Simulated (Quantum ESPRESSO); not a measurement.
# Short convergence ladders for MoS2 (R3m, 3 atoms in the cell)

```xyz
3
Lattice="1.6001 -0.9238 6.5145 0.0000 1.8476 6.5145 -1.6001 -0.9238 6.5145" Properties=species:S:1:pos:R:3 pbc="T T T"
Mo     0.0000     0.0000    19.5892
S      0.0000     0.0000     8.0702
S      0.0000     0.0000     4.9504
```

Base method: PBE, GBRV 1.5 ultrasoft (PBE) pseudopotentials (plane waves; Quantum ESPRESSO).

Base settings: ecutwfc = 40 Ry; ecutrho = 320 Ry; occupations = smearing; smearing = fermi-dirac; degauss = 0.000734986 Ry; potentials = {Mo: mo_pbe_v1.uspp.F.UPF, S: s_pbe_v1.4.uspp.F.UPF}; K_POINTS = automatic 4 4 4 0 0 0; conv_thr = 1e-09 Ry; mixing_beta = 0.5.

The count of work is k-points × plane waves × bands × iterations; it is no time. Core times come from one kind of shared machine, to one figure; runs under 30 s give none.

**The width of Fermi-Dirac smearing**

The mesh stays at the base's, so the ladder's end is converged at best in this setting alone.

MoS2 is a semiconductor: once the width is small against the gap, the occupations stop changing, and narrower widths need no finer mesh, unlike in a metal.

Only quantities that move along the ladder and can be compared are tabulated; pressure and forces are left out.

| degauss | free energy less the last step's (meV/atom) | energy extrapolated to zero width less the last step's (meV/atom) |
|---|---|---|
| 0.073499 Ry | -637.61 | 229.47 |
| 0.036749 Ry | -68.28 | 61.46 |
| 0.0147 Ry | -1.03 | 1.71 |
| 0.0073499 Ry | -0.01 | 0.03 |
| 0.00147 Ry | 0.00 | 0.00 |

Widest degauss that holds the energy extrapolated to zero width within 0.5 meV/atom of the last step, with all finer ones: 0.0073499 Ry; the step before is off by 1.7 meV/atom.

Widest degauss that holds the free energy within 0.5 meV/atom of the last step, with all finer ones: 0.0073499 Ry; the step before is off by 1.0 meV/atom.

**Shifted k-point meshes**

Only quantities that move along the ladder and can be compared are tabulated.

```tsv
K_POINTS	free energy less the last step's (meV/atom)	pressure (GPa)	largest difference of a force vector from the last step's (eV/Å)	count of work / last	core time / last (rough)
automatic 2 2 2 1 1 1	276.83	1.45	0.626	0.0085	–
automatic 4 4 4 1 1 1	-17.77	-1.03	0.029	0.043	0.06
automatic 6 6 6 1 1 1	0.24	-0.68	0.006	0.12	0.2
automatic 8 8 8 1 1 1	0.07	-0.68	0.000	0.26	0.2
automatic 10 10 10 1 1 1	-0.01	-0.68	0.000	0.48	0.3
automatic 13 13 13 1 1 1	0.00	-0.68	0.000	1.0	1
```

Coarsest K_POINTS that holds the forces within 0.01 eV/Å of the last step, with all finer ones: automatic 6 6 6 1 1 1, at 0.12 of the last step's count of work and about 0.2 of the last step's time; the step before is off by 0.029 eV/Å.

Coarsest K_POINTS that holds the pressure within 0.1 GPa of the last step, with all finer ones: automatic 6 6 6 1 1 1, at 0.12 of the last step's count of work and about 0.2 of the last step's time; the step before is off by 0.35 GPa.

Coarsest K_POINTS that holds the free energy within 0.5 meV/atom of the last step, with all finer ones: automatic 6 6 6 1 1 1, at 0.12 of the last step's count of work and about 0.2 of the last step's time; the step before is off by 18 meV/atom.

On the base run: the starting cell comes from a database of computed structures (which also holds hypothetical and non-ambient phases and stackings), without a prior relaxation at this level. Its lattice was rescaled by up to half a per cent. One atom was moved a little off its site on purpose. Spin polarisation is off. In the base run, forces exceed 1 eV/Å.
